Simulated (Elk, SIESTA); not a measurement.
An Elk input for a self-consistent single point of InI (Cmcm, 4 atoms in the cell) (DFT, PBEsol, spin-orbit coupling in second variation, all-electron FP-LAPW, Elk's shipped species files, default APW+lo basis):

```
tasks
  0

xctype
  22

spinorb
  .true.

rgkmax
  7.0

lmaxi
  3

nempty
  10

stype
  3

swidth
  0.00183747

avec
    4.5922612500  -12.1559089611    0.0000000000
    4.5922612500   12.1559089611    0.0000000000
    0.0000000000    0.0000000000    9.1342557850

sppath
  './'

atoms
  2   : nspecies
  'In.in'   : spfname
  2   : natoms; atposl, bfcmt below
  0.3967300000  0.6032700000  0.2500000000    0.0 0.0 0.0
  0.6032700000  0.3967300000  0.7500000000    0.0 0.0 0.0
  'I.in'   : spfname
  2   : natoms; atposl, bfcmt below
  0.1461000000  0.8539000000  0.2500000000    0.0 0.0 0.0
  0.8539000000  0.1461000000  0.7500000000    0.0 0.0 0.0

ngridk
  4 4 4
```

Q: Give the SIESTA input for the same structure, mesh, smearing and functional.

A: One input that does it (others would too):

```
# files in the folder: In.psml I.psml (PseudoDojo PBEsol fully relativistic)
SystemName  InI
SystemLabel ini

NumberOfAtoms                4
NumberOfSpecies              2
%block ChemicalSpeciesLabel
  1 49 In
  2 53 I
%endblock ChemicalSpeciesLabel
LatticeConstant              6.876352 Ang
%block LatticeVectors
     0.353402502   -0.935471308    0.000000000
     0.353402502    0.935471308    0.000000000
     0.000000000    0.000000000    0.702936673
%endblock LatticeVectors
AtomicCoordinatesFormat      Bohr
%block AtomicCoordinatesAndAtomicSpecies
     4.592261250    2.510681437    2.283563946  1
     4.592261250   -2.510681437    6.850691839  1
     4.592261250    8.603952363    2.283563946  2
     4.592261250   -8.603952363    6.850691839  2
%endblock AtomicCoordinatesAndAtomicSpecies

XC.functional                GGA
XC.authors                   PBEsol
PAO.BasisSize                TZP
PAO.EnergyShift              0.005 Ry
MeshCutoff                   300 Ry
%block kgrid.MonkhorstPack
    4   0   0  0.0
    0   4   0  0.0
    0   0   4  0.0
%endblock kgrid.MonkhorstPack
OccupationFunction           FD
ElectronicTemperature        580.23 K
Spin                         spin-orbit
%block DM.InitSpin
  1 0.00 0.00 0.00
  2 0.00 0.00 0.00
  3 0.00 0.00 0.00
  4 0.00 0.00 0.00
%endblock DM.InitSpin

MaxSCFIterations             150
SCF.Mixer.Method             Broyden
SCF.Mixer.Weight             0.1
SCF.Mixer.History            8
SCF.DM.Tolerance             1.0E-04
Diag.ParallelOverK           true
WriteForces                  true
Charge.Mulliken              end
```

Basis, cutoffs, solver keys and any potentials are the target program's own. This input uses DFT, GGA PBEsol with spin-orbit coupling, numerical atomic orbitals TZP, PseudoDojo PBEsol fully relativistic norm-conserving potentials (rewritten from UPF to PSML).

The starting cell comes from a database of computed structures (which also holds hypothetical and non-ambient phases and stackings), without a prior relaxation at this level.
